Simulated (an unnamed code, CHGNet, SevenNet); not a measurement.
# A15 Nb3Sn (cubic form, which distorts at low temperature): properties by level of theory

Reference values: lattice constant a 5.289 Å (measured, temperature not stated, no zero-point or thermal correction; as tabulated in Priinits et al. (2024), arXiv:2406.00817); formation enthalpy -0.158 ± 0.02 eV/atom (measured, 298 K, copied from a table, unchecked, not corrected to a static lattice; as tabulated in Wang et al. (2021), doi:10.1038/s41598-021-94550-5).

```tsv
level (code)	lattice parameter a (Å)	enthalpy of formation (eV/atom)
CHGNet 0.3.0 (CHGNet)	5.332	-0.205
SevenNet-0 (SevenNet)	5.332	…
LDA (unnamed code)	5.221	-0.215
PBE (unnamed code)	5.319	-0.185
PBEsol (unnamed code)	5.259	-0.216
r²SCAN (unnamed code)	5.304	-0.257
```

**Question.** What belongs in the gaps?

**Answer.** 
- SevenNet-0 (SevenNet), enthalpy of formation (eV/atom): -0.194

Differences from the reference values (errors of the level alone only where the reference is corrected to a static lattice):

```
level         lattice constant a (%)  formation enthalpy (eV/atom)
------------  ----------------------  ----------------------------
CHGNet 0.3.0                   +0.81                        -0.047
SevenNet-0                     +0.81                        -0.036
LDA                            -1.29                        -0.057
PBE                            +0.57                        -0.027
PBEsol                         -0.57                        -0.058
r²SCAN                         +0.28                        -0.099
```

Nearest: lattice constant a, not ranked (reference at room or unstated temperature); formation enthalpy, not ranked (one source).

Machine-learned potentials (CHGNet 0.3.0, SevenNet-0) are trained on DFT data, which may include these solids.

Caveats: symmetry holds this phase in the static calculation, where it need not be a minimum (LDA, PBE, PBEsol, r²SCAN); CHGNet 0.3.0 was trained on energies with corrections fitted to measured formation enthalpies, but none of these corrections applies to an intermetallic of Nb and Sn. The unnamed code's density-functional and Hartree–Fock values are scalar-relativistic unless marked +SOC, with PAW data made under PBE.

Differences are worked out from the printed values.

Computed values are for the static lattice.

The unnamed code is an electronic-structure program.
